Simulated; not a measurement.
Start of a relaxation of fcc Pt (1 1 1) on zinc-blende InSb (1 1 1) (film strained to the substrate, started from cuts of the bulks and a machine-learned relaxation; slabs In4Sb4 and Pt12, which can lie off the formulas), prepared with a machine-learned potential:

```
CELL_PARAMETERS angstrom
      4.69342     0.00000     0.01272
      2.34671     4.06463     0.00943
      0.85512     1.37673    25.94865
ATOMIC_POSITIONS crystal
  In 0.88271 0.05219 0.14924
  In 0.18230 0.30992 0.29941
  In 0.53201 0.60420 0.44828
  In 0.75163 0.80960 0.59314
  Sb 0.74671 0.96802 0.04202
  Sb 0.21123 0.36899 0.18947
  Sb 0.51526 0.63062 0.33746
  Sb 0.86610 0.92596 0.48569
  Pt 0.09743 0.78161 0.67968
  Pt 0.76060 0.44335 0.68063
  Pt 0.42401 0.11780 0.68112
  Pt 0.09266 0.41680 0.77281
  Pt 0.75994 0.08305 0.77282
  Pt 0.42588 0.74952 0.77283
  Pt 0.08954 0.05353 0.86617
  Pt 0.75791 0.71797 0.86586
  Pt 0.42574 0.38564 0.86619
  Pt 0.09329 0.68175 0.95830
  Pt 0.75440 0.35934 0.96220
  Pt 0.41469 0.02112 0.95765
```

All values below come from PBE (plane waves to 420 eV, PAW). Scalar-relativistic, without spin–orbit coupling; the runs are not spin-polarised. Its k-point mesh 8×8×1, Fermi–Dirac width 0.05 eV.

Held fixed: cell quantities a, b, gamma; free forces relaxed under 0.04 eV/Å.

Q: What does it relax into, and how much energy is released?

A: The energy falls by 0.344 eV, and the end has space group P1.

```
CELL_PARAMETERS angstrom
      4.68829    -0.00285     0.21991
      2.34152     4.06174     0.21871
      2.00045     2.05083    25.37149
ATOMIC_POSITIONS crystal
  In 0.96352 0.15954 0.13276
  In 0.24828 0.38630 0.29021
  In 0.53350 0.61231 0.44239
  In 0.81590 0.85925 0.59307
  Sb 0.65962 0.88893 0.05239
  Sb 0.28175 0.46377 0.17621
  Sb 0.56861 0.69366 0.32891
  Sb 0.85342 0.91994 0.48100
  Pt 0.12726 0.80560 0.67817
  Pt 0.78962 0.46559 0.67915
  Pt 0.45200 0.14295 0.67863
  Pt 0.08874 0.40666 0.77611
  Pt 0.75595 0.07270 0.77597
  Pt 0.42238 0.73960 0.77617
  Pt 0.05367 0.01026 0.87133
  Pt 0.72044 0.67661 0.87161
  Pt 0.38717 0.34321 0.87128
  Pt 0.02531 0.60684 0.96860
  Pt 0.68749 0.28234 0.96843
  Pt 0.34942 0.94492 0.96859
```
